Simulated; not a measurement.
Starting structure for the (10-13) surface of hcp Cd in its 1x1 cell, outermost plane spacing 1.29 Å in the ideal cut (one of several cuts of this face).

```xyz
14
Lattice="3.0350 0.0000 0.0000 -1.5175 9.7371 0.0000 0.0000 0.0000 27.0000" Properties=species:S:1:pos:R:3 pbc="T T T"
Cd     1.5175     0.1284     8.2313
Cd     1.5175     3.2231     9.5164
Cd     1.5175     7.7369     9.7734
Cd     0.0000     1.0946    11.0584
Cd     0.0000     5.6084    11.3154
Cd     0.0000     8.7032    12.6005
Cd     1.5175     3.4799    12.8575
Cd     1.5175     6.5746    14.1425
Cd     0.0000     1.3513    14.3995
Cd     0.0000     4.4461    15.6846
Cd     0.0000     8.9599    15.9416
Cd     1.5175     2.3176    17.2266
Cd     1.5175     6.8314    17.4836
Cd     0.0000     0.1890    18.7687
```

Method: PBE (plane waves to 420 eV, PAW).

Slab: 14 atoms, 10.5 Å thick at the start; k 13x4x1, smearing 0.1 eV, dipole-corrected; all atoms relaxed; held to the part of the start's symmetry that mesh and held atoms allow; no spin, no spin-orbit, no U.

Problem. Which atoms move most when this structure relaxes, how far, and what energy is gained?

Solution. the energy falls by 0.20 eV. Moves over a fifth of the largest (Å, atoms counted from 1):

```csv
atom,Δx,Δy,Δz
Cd1,0.00,0.22,0.50
Cd14,0.00,-0.22,-0.50
Cd4,-0.01,0.41,0.24
Cd11,0.01,-0.41,-0.24
Cd2,-0.01,0.18,-0.38
Cd13,0.01,-0.18,0.38
Cd5,-0.01,-0.24,-0.27
Cd10,0.01,0.24,0.27
Cd7,-0.01,0.08,0.26
Cd8,0.01,-0.08,-0.26
Cd6,0.00,0.11,-0.09
Cd9,0.00,-0.11,0.09
Cd3,0.00,-0.01,0.13
Cd12,0.00,0.01,-0.13
```

Path of the relaxation:

```json
[
 {"step": "1", "E − E_final (eV)": "0.205", "largest force component (eV/Å)": "0.212"},
 {"step": "2", "E − E_final (eV)": "0.099", "largest force component (eV/Å)": "0.091"},
 {"step": "3", "E − E_final (eV)": "0.033", "largest force component (eV/Å)": "0.041"},
 {"step": "4", "E − E_final (eV)": "0.009", "largest force component (eV/Å)": "0.056"},
 {"step": "7", "E − E_final (eV)": "0.004", "largest force component (eV/Å)": "0.012"},
 {"step": "8", "E − E_final (eV)": "0.004", "largest force component (eV/Å)": "0.011"},
 {"step": "9", "E − E_final (eV)": "0.003", "largest force component (eV/Å)": "0.011"},
 {"step": "10", "E − E_final (eV)": "0.000", "largest force component (eV/Å)": "0.018"}
]
```
